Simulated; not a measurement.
A run: KZnF3 with a change (tensor shear ε_xy = +1.33 %); PBE, PAW, 420 eV (spin-orbit coupling left out).

Input:

Input:
```yaml
crystal:
  lattice:
    - [4.1274617902, 0.0548952418, 0]
    - [0.0548952418, 4.1274617902, 0]
    - [0, 0, 4.1274617902]
  atoms:
    - { symbol: K, position: [0, 0, 0] }
    - { symbol: Zn, position: [0.5, 0.5, 0.5] }
    - { symbol: F, position: [0.5, 0, 0.5] }
    - { symbol: F, position: [0, 0.5, 0.5] }
    - { symbol: F, position: [0.5, 0.5, 0] }
basis: { ecutwfc: 420, ecutrho_ratio: 4, xc_grid: 2, fft_grid_basis: typed }
kpoints: { mp_grid: { grid: [8, 8, 8] } }
hamiltonian:
  xc: pbe
  dispersion: none
  pseudopotentials: { kind: paw }
scf: { occupations: { method: fermi_dirac, width: 0.05 }, convergence: { dr2_threshold: 0.0000000005 } }
relax: { f_tol: 0.005, max_steps: 50 }
output: { forces: true, stress: true }
checkpoint: { write: state.ck, write_every: 1000 }
```

Output (explanatory and most iteration lines left out):

```
Relaxation: its limit of steps is 50 (relax.max_steps)
Pseudopotential: K, paw, valence charge 9
Pseudopotential: Zn, paw, valence charge 12
Pseudopotential: F, paw, valence charge 7
Crystal: 5 atoms, lattice volume = 70.303 Å³
Basis set: ecut = 420 eV, 1361 PW (Γ), exchange–correlation on 60×60×60 points (8 copies of the dense FFT grid, shifted against one another)
Bands: 26, of which v1, the nominal top of the filled ones, is band 21 counted from 1 (20 counted from 0)
Symmetry: 8 space group operations
Space group: Cmmm (ITA 65), of the structure as read, at distance tolerance 4.1e-5 Å
k-points: 105 of 512
Functional: x = pbe(κ = 0.804, μ = 0.2195149727645171), c = pbe(β = 0.06672455060314922)
SCF iter   1: F=—  HF=-7286.304373 eV  |F-HF|=—  |Δ(HF+E_count)|=         —  Δρ=6.15e-4  dr2=1.20e-4  ethr=1.77e-3  ⟨swp⟩=6.2  Hψ=12564  notcnv=0
SCF iter   2: F=—  HF=-7286.305051 eV  |F-HF|=—  |Δ(HF+E_count)|=   6.79e-4  Δρ=2.88e-4  dr2=3.40e-5  ethr=2.86e-7  ⟨swp⟩=2.5  Hψ=6193  notcnv=0
SCF 1 converged in 9 iterations: F = -7286.305340 eV  dr2 = 9.05e-11
relax step   1: F+E_penalty+E_count = -7286.30533969 eV  Δ(F+E_penalty+E_count) = +0.000e0 eV  max|allowed force component| = 3.171e-29 eV/Å  Δτ_max = 0.0000 Å  (9 SCF iters, accepted)
SCF converged after 9 iterations
Free energy (F): -7286.305340 eV
Internal energy: -7286.305340 eV  (E = F + TS)
E sigma→0 (E₀):  -7286.305340 eV
Fermi energy:    5.320739 eV
--- Forces (eV/Å), atoms counted from 1 ---
  atom   1  K     -0.00000000    -0.00000000     0.00000000
  atom   2  Zn     0.00000000     0.00000000     0.00000000
  atom   3  F      0.00000000     0.00000000     0.00000000
  atom   4  F      0.00000000     0.00000000     0.00000000
  atom   5  F      0.00000000     0.00000000     0.00000000
--- Stress (GPa, compression-positive) ---
        0.026497      -0.852595       0.000000
       -0.852595       0.026497       0.000000
        0.000000       0.000000       0.015539
  P = ⅓ Tr σ = 0.0228 GPa (0.228 kbar)
--- Relaxed structure (1 steps of the walk, 1 accepted, 0 SCFs on fresh bases) ---
  atoms:
    - { symbol: K, position: [0.0, 0.0, 0.0] }
    - { symbol: Zn, position: [0.5, 0.5, 0.5] }
    - { symbol: F, position: [0.5, 0.0, 0.5] }
    - { symbol: F, position: [0.0, 0.5, 0.5] }
    - { symbol: F, position: [0.5, 0.5, 0.0] }
```

The cells carry an imposed strain or load. No phonon test of stability was made. The cell was made from KZnF3 in the cubic perovskite structure (space group Pm-3m, No. 221) by this change: tensor shear ε_xy = +1.33 %. Many cubic perovskites are stable only at high temperature; tilts and polar distortions were not tested.
